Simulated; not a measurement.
We consider cubic perovskite KMgF₃, described by PBE (plane waves, PAW).

Run with plane-wave cutoff 520 eV, 6×6×6 k mesh, perturbation theory, scalar-relativistic PAW data made under PBE.

Computed at the level's own relaxed cell.

Harmonic phonon frequencies (cm⁻¹; i marks an imaginary mode; at Γ without the LO shift):

```csv
q point,frequencies
Γ,0 0 0 139 139 139 180 180 180 280 280 280 420 420 420
X,114 114 123 123 162 190 199 199 212 260 260 413 417 417 437
M,89 112 125 125 195 195 201 201 216 290 308 391 391 414 447
R,86 86 86 134 134 134 273 273 273 308 308 368 368 368 474
```

No imaginary mode appears at these points.

Note: the relaxation kept the cubic symmetry, but the real frequencies show that the cell is no saddle point towards distortions at these q points.
